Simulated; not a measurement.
Starting structure for a constructed model of the (110) surface of bcc Nb, a layer of Zr in place of the third plane (bottom of the slab: a bare face, its two planes held).

```
CELL_PARAMETERS angstrom
      2.86732     0.00000     0.00000
     -0.95577     2.70334     0.00000
      0.00000     0.00000    28.00000
ATOMIC_POSITIONS crystal
  Nb 0.50000 0.50000 0.28861
  Nb 0.00000 0.00000 0.37222
  Nb 0.50000 0.50000 0.45584
  Zr 0.00000 0.00000 0.54181
  Nb 0.50000 0.50000 0.62778
  Nb 0.00000 0.00000 0.71139
```

Computed with PBE (plane waves to 420 eV, PAW).

Slab: 6 atoms, 11.8 Å thick at the start; k 14x14x1, smearing 0.1 eV, dipole-corrected; 2 atoms held, the rest relaxed; symmetry of the start imposed; no spin, no spin-orbit, no U. Held atoms (counted from 1): 1, 2.

Problem. Which atoms move most when this structure relaxes, how far, and what energy is gained?

Solution. the energy falls by 0.12 eV. In PBE it is, or lies within 0.01 eV a 1x1 cell of, the lowest of the 2 structures of its composition computed so far; larger cells were not tried. Moves over a fifth of the largest (Å, atoms counted from 1):

```json
[
 {"atom": "Nb5", "Δx": "0.00", "Δy": "0.00", "Δz": "0.32"},
 {"atom": "Nb6", "Δx": "0.00", "Δy": "0.00", "Δz": "0.19"},
 {"atom": "Zr4", "Δx": "0.00", "Δy": "0.00", "Δz": "0.17"}
]
```

Path of the relaxation:

```
step  E − E_final (eV)  largest force component (eV/Å)
----  ----------------  ------------------------------
1                0.119                           0.945
2                0.047                           0.490
3                0.000                           0.044
4                0.000                           0.006
```
